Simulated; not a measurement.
A 16-atom cell of (Si,Ge) started in the diamond structure, site fractions Si 0.500, Ge 0.500, short-range order 0.00 in the first shell of the mixed sites (0 is random, a negative value favours unlike neighbours), space group P1 at the end. The mixed sublattice has 16 sites.

The mixing enthalpy is taken against the end members in the diamond type, relaxed in the same cell and mesh.

Method: PBE (plane waves to 420 eV, PAW). No spin–orbit coupling; PBE gaps are too small against experiment. Its k-point mesh 4×4×4, Fermi–Dirac width 0.01 eV.

```csv
cell,energy at zero smearing (eV)
Si,-10172.932
Ge,-68719.656
GeSi,-39446.005
```

Task: Work out the mixing enthalpy per mixed site and the interaction parameter Ω of a regular solution.

Result: With x = 8/16 of the second end member, ΔH = [-39446.005 − 8/16 × (-10172.932) − 8/16 × (-68719.656)] / 16 = 18 meV against the separate end members. Ω = ΔH / x(1 − x) = 72 meV.
